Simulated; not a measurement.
**Te, element substitutions**

The parent structure is Te (space group P3_121, No. 152).

```xyz
3
Lattice="4.6241 0.0000 0.0000 -2.3121 4.0046 0.0000 0.0000 0.0000 5.9034" Properties=species:S:1:pos:R:3 pbc="T T T"
Te     1.1715     0.0000     1.9678
Te    -0.5858     1.0146     3.9356
Te     1.7263     2.9900     0.0000
```

Each row replaces one element on all its sites; cell and atoms are relaxed.

Computed with plane-wave PAW DFT at the r2SCAN level (unnamed code 500 eV), scalar-relativistic without spin-orbit coupling.

```json
[
 {"variant": "base", "shortest interatomic distance": "2.827 Å", "density": "5.81 g/cm³"},
 {"variant": "Te → Ir", "shortest interatomic distance": "2.551 Å", "density": "19.22 g/cm³"},
 {"variant": "Te → Pt", "shortest interatomic distance": "2.604 Å", "density": "18.36 g/cm³"},
 {"variant": "Te → Ge", "shortest interatomic distance": "2.681 Å", "density": "6.26 g/cm³"}
]
```

A substituted structure can be a hypothetical phase: it was relaxed in the symmetry of its start and not tested for stability. All four were run without spin polarisation. The parent is the ambient-pressure structure of Te. The Ir, Pt and Ge variants did not keep its chains: all three relaxed to simple cubic (Pm-3m), which is not the ambient-pressure structure of any of these elements.
